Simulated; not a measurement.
Consider Al2Cu (space group I4/mcm, No. 140; a = 6.002 Å, c = 4.815 Å). Axes: x, y, z lie along a, b, c of the conventional cell.

Perturbation: the symmetric strain tensor [0.0054 0.0013 0.0017; 0.0013 0.0100 -0.0201; 0.0017 -0.0201 -0.0070], atoms relaxed at fixed cell.

Levels (PAW): PBEsol (420 eV, no SOC); r2SCAN (500 eV, scalar-relativistic without spin-orbit coupling).

The geometry is relaxed with PBEsol.

* **PBEsol pressure**: -0.8 GPa

### Question
What does r2SCAN give at this geometry for the pressure?

### Answer
The pressure decreases by 0.4 GPa to -1.3 GPa.

Single points use the geometry relaxed with PBEsol. Their cutoffs differ, which shifts pressures a little. No symmetry-breaking start was tried, so stability is untested. The final runs are not spin-polarised.
